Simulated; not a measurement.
Start of a relaxation of C49 TiSi2 (0 1 0) on Si0.5Ge0.5, ordered in pairs of (001) planes (0 0 1), P on 2 of 4 substrate sites at each interface (film strained to the substrate, started from cuts of the bulks and a machine-learned relaxation; slabs P4Ge20Si16 and Ti20Si40, which can lie off the formulas), prepared with a machine-learned potential:

```yaml
crystal:
  lattice:
    - [7.91567, 0.00000, 0.00736]
    - [0.00000, 7.92656, -0.01633]
    - [-2.61209, -2.04180, 28.06692]
  atoms:
    - { symbol: P, position: [0.49235, 0.09333, 0.03126] }
    - { symbol: Ge, position: [0.45394, 0.60855, 0.03015] }
    - { symbol: Ge, position: [0.98807, 0.93295, 0.03688] }
    - { symbol: P, position: [0.97080, 0.41097, 0.02664] }
    - { symbol: Ge, position: [0.27162, 0.00523, 0.08019] }
    - { symbol: Ge, position: [0.23837, 0.51181, 0.07969] }
    - { symbol: Ge, position: [0.73899, 0.02441, 0.08032] }
    - { symbol: Ge, position: [0.73085, 0.52891, 0.08088] }
    - { symbol: Ge, position: [0.55201, 0.05827, 0.22904] }
    - { symbol: Ge, position: [0.55364, 0.55340, 0.22983] }
    - { symbol: Ge, position: [0.05439, 0.05796, 0.22907] }
    - { symbol: Ge, position: [0.05203, 0.55439, 0.22845] }
    - { symbol: Ge, position: [0.32188, 0.06914, 0.28278] }
    - { symbol: Ge, position: [0.31831, 0.56942, 0.28236] }
    - { symbol: Ge, position: [0.81996, 0.06771, 0.28208] }
    - { symbol: Ge, position: [0.82278, 0.57060, 0.28279] }
    - { symbol: Ge, position: [0.60051, 0.10984, 0.42946] }
    - { symbol: Ge, position: [0.62096, 0.60929, 0.43446] }
    - { symbol: Ge, position: [0.12577, 0.11184, 0.43211] }
    - { symbol: Ge, position: [0.11901, 0.60368, 0.42696] }
    - { symbol: P, position: [0.38050, 0.20461, 0.47832] }
    - { symbol: Ge, position: [0.38198, 0.61536, 0.48674] }
    - { symbol: Ge, position: [0.86796, 0.11105, 0.48477] }
    - { symbol: P, position: [0.90532, 0.60843, 0.48028] }
    - { symbol: Si, position: [0.26868, 0.77487, 0.13294] }
    - { symbol: Si, position: [0.26897, 0.27381, 0.12945] }
    - { symbol: Si, position: [0.76415, 0.78825, 0.13228] }
    - { symbol: Si, position: [0.76694, 0.28879, 0.13045] }
    - { symbol: Si, position: [0.53343, 0.29392, 0.17751] }
    - { symbol: Si, position: [0.53260, 0.79111, 0.18006] }
    - { symbol: Si, position: [0.03481, 0.29138, 0.17695] }
    - { symbol: Si, position: [0.03135, 0.79505, 0.17891] }
    - { symbol: Si, position: [0.33893, 0.83168, 0.33351] }
    - { symbol: Si, position: [0.33900, 0.33387, 0.33305] }
    - { symbol: Si, position: [0.83774, 0.83478, 0.33402] }
    - { symbol: Si, position: [0.83614, 0.33108, 0.33267] }
    - { symbol: Si, position: [0.60385, 0.34933, 0.38055] }
    - { symbol: Si, position: [0.60236, 0.84168, 0.38148] }
    - { symbol: Si, position: [0.10156, 0.33905, 0.37900] }
    - { symbol: Si, position: [0.10529, 0.84930, 0.38064] }
    - { symbol: Ti, position: [0.08979, 0.46782, 0.94843] }
    - { symbol: Ti, position: [0.54201, 0.68936, 0.94688] }
    - { symbol: Ti, position: [0.29690, 0.08711, 0.94916] }
    - { symbol: Ti, position: [0.91248, 0.87810, 0.94503] }
    - { symbol: Ti, position: [0.72931, 0.29396, 0.95002] }
    - { symbol: Ti, position: [0.75530, 0.53959, 0.80295] }
    - { symbol: Ti, position: [0.16214, 0.73872, 0.80587] }
    - { symbol: Ti, position: [0.94997, 0.14802, 0.80440] }
    - { symbol: Ti, position: [0.55211, 0.94983, 0.80548] }
    - { symbol: Ti, position: [0.35635, 0.34663, 0.80705] }
    - { symbol: Si, position: [0.04931, 0.43828, 0.78333] }
    - { symbol: Si, position: [0.45275, 0.63873, 0.78351] }
    - { symbol: Si, position: [0.24470, 0.04073, 0.78612] }
    - { symbol: Si, position: [0.85080, 0.83768, 0.78622] }
    - { symbol: Si, position: [0.64213, 0.24004, 0.78274] }
    - { symbol: Si, position: [0.82880, 0.61365, 0.98669] }
    - { symbol: Si, position: [0.22490, 0.76614, 0.95827] }
    - { symbol: Si, position: [0.02303, 0.16927, 0.98381] }
    - { symbol: Si, position: [0.61307, 0.00020, 0.96221] }
    - { symbol: Si, position: [0.41393, 0.39450, 0.95884] }
    - { symbol: Si, position: [0.88532, 0.36394, 0.87600] }
    - { symbol: Si, position: [0.29201, 0.56416, 0.88258] }
    - { symbol: Si, position: [0.08867, 0.96241, 0.87531] }
    - { symbol: Si, position: [0.69018, 0.76317, 0.87267] }
    - { symbol: Si, position: [0.49056, 0.16340, 0.88159] }
    - { symbol: Si, position: [0.98825, 0.65951, 0.87655] }
    - { symbol: Si, position: [0.38780, 0.86256, 0.87995] }
    - { symbol: Si, position: [0.18385, 0.25944, 0.87681] }
    - { symbol: Si, position: [0.78692, 0.06311, 0.87745] }
    - { symbol: Si, position: [0.58766, 0.46068, 0.87839] }
    - { symbol: Ti, position: [0.82368, 0.31140, 0.70561] }
    - { symbol: Ti, position: [0.22224, 0.51966, 0.70754] }
    - { symbol: Ti, position: [0.02352, 0.92059, 0.70903] }
    - { symbol: Ti, position: [0.61696, 0.72268, 0.70619] }
    - { symbol: Ti, position: [0.42566, 0.11919, 0.70548] }
    - { symbol: Ti, position: [0.89301, 0.58531, 0.56662] }
    - { symbol: Ti, position: [0.26385, 0.77008, 0.56318] }
    - { symbol: Ti, position: [0.09329, 0.17269, 0.56423] }
    - { symbol: Ti, position: [0.70958, 0.97097, 0.56335] }
    - { symbol: Ti, position: [0.46213, 0.37763, 0.55783] }
    - { symbol: Si, position: [0.77453, 0.28801, 0.55523] }
    - { symbol: Si, position: [0.15319, 0.45836, 0.52565] }
    - { symbol: Si, position: [0.97453, 0.86167, 0.52363] }
    - { symbol: Si, position: [0.58388, 0.67776, 0.56598] }
    - { symbol: Si, position: [0.39286, 0.04693, 0.54214] }
    - { symbol: Si, position: [0.92481, 0.62306, 0.72738] }
    - { symbol: Si, position: [0.32811, 0.82736, 0.72892] }
    - { symbol: Si, position: [0.13515, 0.22415, 0.72763] }
    - { symbol: Si, position: [0.72996, 0.02152, 0.72899] }
    - { symbol: Si, position: [0.52985, 0.42489, 0.72528] }
    - { symbol: Si, position: [0.00582, 0.39421, 0.63399] }
    - { symbol: Si, position: [0.40248, 0.59433, 0.63260] }
    - { symbol: Si, position: [0.20449, 0.99431, 0.63530] }
    - { symbol: Si, position: [0.80792, 0.79888, 0.63678] }
    - { symbol: Si, position: [0.60197, 0.19623, 0.62863] }
    - { symbol: Si, position: [0.70372, 0.49762, 0.63646] }
    - { symbol: Si, position: [0.10641, 0.69892, 0.63705] }
    - { symbol: Si, position: [0.90790, 0.09897, 0.63430] }
    - { symbol: Si, position: [0.50350, 0.90069, 0.63175] }
    - { symbol: Si, position: [0.30755, 0.30057, 0.63404] }
```

Calculation: PBE (plane waves to 420 eV, PAW). Spin–orbit coupling is left out; the runs are not spin-polarised. Its k-point mesh 4×4×1, Fermi–Dirac width 0.05 eV.

Held fixed: cell quantities a, b, gamma; free forces relaxed under 0.04 eV/Å.

Question: What does it relax into, and how much energy is released?

Answer: The energy falls by 4.029 eV, and the end has space group P1.

```yaml
crystal:
  lattice:
    - [7.91538, 0.00035, 0.06829]
    - [0.00028, 7.92623, -0.07420]
    - [-2.39626, -2.24625, 28.30345]
  atoms:
    - { symbol: P, position: [0.47822, 0.22294, 0.01700] }
    - { symbol: Ge, position: [0.52483, 0.57057, 0.03409] }
    - { symbol: Ge, position: [0.06840, 0.98340, 0.03615] }
    - { symbol: P, position: [0.03397, 0.46921, 0.03452] }
    - { symbol: Ge, position: [0.35189, 0.00360, 0.08487] }
    - { symbol: Ge, position: [0.28544, 0.50580, 0.08724] }
    - { symbol: Ge, position: [0.75893, 0.99271, 0.07417] }
    - { symbol: Ge, position: [0.79434, 0.50344, 0.08193] }
    - { symbol: Ge, position: [0.57516, 0.04570, 0.22703] }
    - { symbol: Ge, position: [0.58063, 0.55028, 0.22843] }
    - { symbol: Ge, position: [0.07111, 0.05355, 0.22961] }
    - { symbol: Ge, position: [0.06846, 0.54719, 0.22701] }
    - { symbol: Ge, position: [0.34005, 0.06490, 0.27999] }
    - { symbol: Ge, position: [0.33824, 0.56214, 0.27805] }
    - { symbol: Ge, position: [0.83324, 0.06575, 0.28093] }
    - { symbol: Ge, position: [0.84021, 0.56971, 0.28146] }
    - { symbol: Ge, position: [0.62900, 0.10913, 0.42657] }
    - { symbol: Ge, position: [0.62253, 0.61543, 0.43046] }
    - { symbol: Ge, position: [0.13866, 0.11875, 0.42408] }
    - { symbol: Ge, position: [0.11455, 0.60029, 0.42346] }
    - { symbol: P, position: [0.39717, 0.18428, 0.47257] }
    - { symbol: Ge, position: [0.36556, 0.64396, 0.48197] }
    - { symbol: Ge, position: [0.90376, 0.09864, 0.47839] }
    - { symbol: P, position: [0.89170, 0.61622, 0.47615] }
    - { symbol: Si, position: [0.29239, 0.77717, 0.13449] }
    - { symbol: Si, position: [0.30223, 0.26361, 0.13400] }
    - { symbol: Si, position: [0.79969, 0.77221, 0.13016] }
    - { symbol: Si, position: [0.79184, 0.25777, 0.12779] }
    - { symbol: Si, position: [0.56522, 0.28537, 0.17924] }
    - { symbol: Si, position: [0.56115, 0.77896, 0.17780] }
    - { symbol: Si, position: [0.05480, 0.27981, 0.17702] }
    - { symbol: Si, position: [0.05605, 0.78955, 0.18034] }
    - { symbol: Si, position: [0.35094, 0.82587, 0.32850] }
    - { symbol: Si, position: [0.35608, 0.33191, 0.32928] }
    - { symbol: Si, position: [0.85196, 0.83480, 0.33166] }
    - { symbol: Si, position: [0.84520, 0.33280, 0.32906] }
    - { symbol: Si, position: [0.61664, 0.35010, 0.37882] }
    - { symbol: Si, position: [0.60975, 0.84239, 0.37742] }
    - { symbol: Si, position: [0.11047, 0.34201, 0.37261] }
    - { symbol: Si, position: [0.11883, 0.84582, 0.37727] }
    - { symbol: Ti, position: [0.07269, 0.49217, 0.94618] }
    - { symbol: Ti, position: [0.48067, 0.68927, 0.94896] }
    - { symbol: Ti, position: [0.27934, 0.08916, 0.94911] }
    - { symbol: Ti, position: [0.88691, 0.89285, 0.94713] }
    - { symbol: Ti, position: [0.68193, 0.28675, 0.94817] }
    - { symbol: Ti, position: [0.74148, 0.54585, 0.80617] }
    - { symbol: Ti, position: [0.14338, 0.74668, 0.80617] }
    - { symbol: Ti, position: [0.94185, 0.14514, 0.80568] }
    - { symbol: Ti, position: [0.54202, 0.94505, 0.80622] }
    - { symbol: Ti, position: [0.34205, 0.34604, 0.80674] }
    - { symbol: Si, position: [0.03636, 0.43942, 0.78590] }
    - { symbol: Si, position: [0.43674, 0.63905, 0.78579] }
    - { symbol: Si, position: [0.23706, 0.03963, 0.78541] }
    - { symbol: Si, position: [0.83667, 0.83917, 0.78575] }
    - { symbol: Si, position: [0.63591, 0.23876, 0.78560] }
    - { symbol: Si, position: [0.78522, 0.59934, 0.96411] }
    - { symbol: Si, position: [0.18511, 0.79305, 0.97254] }
    - { symbol: Si, position: [0.99263, 0.21736, 0.98632] }
    - { symbol: Si, position: [0.61567, 0.98594, 0.99009] }
    - { symbol: Si, position: [0.37624, 0.39319, 0.95956] }
    - { symbol: Si, position: [0.86115, 0.36739, 0.87736] }
    - { symbol: Si, position: [0.26024, 0.56995, 0.87728] }
    - { symbol: Si, position: [0.06169, 0.96955, 0.87833] }
    - { symbol: Si, position: [0.66154, 0.76924, 0.87824] }
    - { symbol: Si, position: [0.46343, 0.16691, 0.87850] }
    - { symbol: Si, position: [0.95995, 0.66974, 0.87715] }
    - { symbol: Si, position: [0.36234, 0.86921, 0.87862] }
    - { symbol: Si, position: [0.16017, 0.26642, 0.87756] }
    - { symbol: Si, position: [0.76269, 0.06821, 0.87871] }
    - { symbol: Si, position: [0.56265, 0.46791, 0.87782] }
    - { symbol: Ti, position: [0.81433, 0.31513, 0.70770] }
    - { symbol: Ti, position: [0.21554, 0.51425, 0.70714] }
    - { symbol: Ti, position: [0.01668, 0.91498, 0.70812] }
    - { symbol: Ti, position: [0.61593, 0.71306, 0.70737] }
    - { symbol: Ti, position: [0.41423, 0.11492, 0.70756] }
    - { symbol: Ti, position: [0.88075, 0.57225, 0.56554] }
    - { symbol: Ti, position: [0.27976, 0.76836, 0.56574] }
    - { symbol: Ti, position: [0.07369, 0.16660, 0.56657] }
    - { symbol: Ti, position: [0.67660, 0.97232, 0.56818] }
    - { symbol: Ti, position: [0.47385, 0.36362, 0.56316] }
    - { symbol: Si, position: [0.77497, 0.26771, 0.54578] }
    - { symbol: Si, position: [0.16775, 0.46013, 0.54847] }
    - { symbol: Si, position: [0.95982, 0.85490, 0.52686] }
    - { symbol: Si, position: [0.58016, 0.66592, 0.55450] }
    - { symbol: Si, position: [0.36772, 0.05237, 0.53785] }
    - { symbol: Si, position: [0.92164, 0.62103, 0.72856] }
    - { symbol: Si, position: [0.32179, 0.82073, 0.72840] }
    - { symbol: Si, position: [0.12065, 0.22196, 0.72841] }
    - { symbol: Si, position: [0.72067, 0.02069, 0.72827] }
    - { symbol: Si, position: [0.52041, 0.42102, 0.72849] }
    - { symbol: Si, position: [0.99655, 0.39153, 0.63606] }
    - { symbol: Si, position: [0.39590, 0.59123, 0.63546] }
    - { symbol: Si, position: [0.19447, 0.99151, 0.63572] }
    - { symbol: Si, position: [0.79713, 0.79374, 0.63653] }
    - { symbol: Si, position: [0.59562, 0.19263, 0.63565] }
    - { symbol: Si, position: [0.69664, 0.49131, 0.63590] }
    - { symbol: Si, position: [0.09508, 0.69251, 0.63589] }
    - { symbol: Si, position: [0.89579, 0.09246, 0.63596] }
    - { symbol: Si, position: [0.49550, 0.89234, 0.63635] }
    - { symbol: Si, position: [0.29669, 0.29118, 0.63516] }
```
